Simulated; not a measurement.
System: MgSe (model structure, started from the alpha GeTe type, Fm-3m, No. 225, 2 atoms in the cell). Method: r²SCAN (PAW).

Settings: plane-wave cutoff 500 eV, 12×12×12 k mesh, Fermi–Dirac smearing 0.05 eV, scalar-relativistic PAW data made under PBE.

Cell (relaxed at this level):

```
MgSe
1.0
    1.93468     1.11699     3.15932
   -1.93468     1.11699     3.15932
    0.00000    -2.23398     3.15932
Mg Se
1 1
Cartesian
  0.00000   0.00000   7.10849
  0.00000   0.00000   2.36948
```

Problem. Give the computed band gap.

Solution. 
- band gap = 2.48 eV (on the SCF k mesh)

Spin–orbit coupling is not included.

Computing time: very roughly 3 core-minutes.

A model structure was made by putting elements into a prototype or built by hand; here it ended with the formula and space group of a phase in our tables.

The program is an electronic-structure code.
